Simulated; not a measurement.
Related cells compared by their band gap.

Cell A: K2TiOF4 (P4/mmm), 8 atoms in the cell; this is a structure built by hand that this text hasn't matched to a measured one; spin state with PBE: run without spin, k-point mesh 8×6×6 on the run's own vectors.
```
K2TiF4O
1.0
    0.00000     0.00000     3.77910
    6.10793     0.00000     0.00000
    0.00000     6.10793     0.00000
Ti O F K
1 1 4 2
Direct
  0.00000   0.00000   0.00000
  0.50000   0.00000   0.00000
  0.00000   0.22463   0.22463
  0.00000   0.77537   0.77537
  0.00000   0.22463   0.77537
  0.00000   0.77537   0.22463
  0.50000   0.00000   0.50000
  0.50000   0.50000   0.00000
```

Cell B: K2TiOF4 (P4mm), 8 atoms in the cell; this is a structure built by hand that this text hasn't matched to a measured one; spin state with PBE: run without spin, k-point mesh 8×6×6 on the run's own vectors.
```yaml
crystal:
  lattice:
    - [0.00000, 0.00000, 3.86631]
    - [6.08968, 0.00000, 0.00000]
    - [0.00000, 6.08968, 0.00000]
  atoms:
    - { symbol: Ti, position: [0.04351, 0.00000, 0.00000] }
    - { symbol: O, position: [0.49430, 0.00000, 0.00000] }
    - { symbol: F, position: [0.99721, 0.22412, 0.22412] }
    - { symbol: F, position: [0.99721, 0.77588, 0.77588] }
    - { symbol: F, position: [0.99721, 0.22412, 0.77588] }
    - { symbol: F, position: [0.99721, 0.77588, 0.22412] }
    - { symbol: K, position: [0.51833, 0.00000, 0.50000] }
    - { symbol: K, position: [0.51833, 0.50000, 0.00000] }
```

All numbers come from an electronic-structure code, plane waves with PAW, the program's default PAW set, cutoff 420 eV, 500 eV for r2SCAN. The structures are at rest with PBE; other levels are single points on them. HSE06 runs on coarser k-point meshes, which give the PBE gaps of the finer ones within 0.03 eV. Neutral cells; Fermi-Dirac smearing of at most 0.05 eV in the solids, energies taken to zero width. The lattices are those relaxed with PBE, so at other levels the solids can be strained, which adds to the spread. The structures are the rest points that the relaxations reached, not proven lowest. In A symmetry holds Ti midway between its two O neighbours; B, where Ti sits off centre, is lower in energy with PBE, so A isn't the ground state. A dispersion term ran beside these levels; it doesn't touch the electrons. Gaps are highest filled to lowest empty Kohn-Sham level on the run's k-point mesh, states of defects and surfaces included; edges off the mesh make the true gap smaller, and under 0.08 eV counts as none.

Question: What does HSE06 give for the band gap of each cell (eV)?

Answer: 
```csv
cell,HSE06
A,5.05
B,5.85
```

With HSE06 the value of B exceeds that of A by 0.8 eV.

Question: How do the other levels compare?

Answer: 
```tsv
system	PBE	r2SCAN
A	3.43 (direct)	3.82 (direct)
B	4.02 (direct)	4.45 (direct)
```

With PBE the value of B exceeds that of A by 0.59 eV. With r2SCAN the value of B exceeds that of A by 0.63 eV.
